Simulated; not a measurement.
**Predicting one run from its neighbours: the energy against the cutoff, ZnS (R3m, 2 atoms in the cell)**

```
CELL_PARAMETERS angstrom
      0.00000     2.71853     2.71853
      2.71853     0.00000     2.71853
      2.71853     2.71853     0.00000
ATOMIC_POSITIONS crystal
  Zn 0.00531 0.00531 0.00531
  S  0.25000 0.25000 0.25000
```

Method: PBE (plane waves, PAW).

Base settings: basis.ecutwfc = 420 eV; kpoints.mp_grid.grid = 8 8 8; hamiltonian.xc = pbe; hamiltonian.pseudopotentials = {kind: paw} (the program's default PAW files); scf.occupations.method = fermi_dirac; scf.occupations.width = 0.02 eV.

The last step of the ladder, which sets the zero, is basis.ecutwfc = 1010 eV.

The starting cell has typed, rounded lattice constants, without a prior relaxation at this level. Its lattice was rescaled by up to half a per cent. One atom was moved a little off its site on purpose.

An empirical form for the window shown: the miss falls exponentially with the largest wave vector, which goes as √cutoff: ln(ΔF) = a + b·√cutoff.

```
basis.ecutwfc  √cutoff (√eV)  F less the last step's (meV/atom)  ln of it
-------------  -------------  ---------------------------------  --------
230 eV                15.166                            1238.71     7.122
250 eV                15.811                             587.84     6.376
295 eV                17.176                                  ?         ?
335 eV                18.303                              12.39     2.517
380 eV                19.494                               3.24     1.176
```

Problem. Fit the line to the 4 rows given and predict the withheld one.

Solution. Means: x̄ = 17.194, ȳ = 4.2977. Σ(x − x̄)(y − ȳ) = -17.76 and Σ(x − x̄)² = 12.55, so b = -1.415 and a = ȳ − b·x̄ = 28.627; ΔF halves for each 0.49 in √cutoff. The largest residual of the fitted rows is 0.21. At x = 17.176 the line gives 4.323, that is 75.4 meV/atom. The run gave 81.65 meV/atom, a miss of 6.25 meV/atom (8 %). The table is a window of a longer ladder. The rows were chosen because the form fits them, the withheld one included, so this shows the method and is no test of the form.

Left out of this page: 10 runs of the series outside the window shown, repeating another row's setting, or not comparable.

Keys are those of the program.
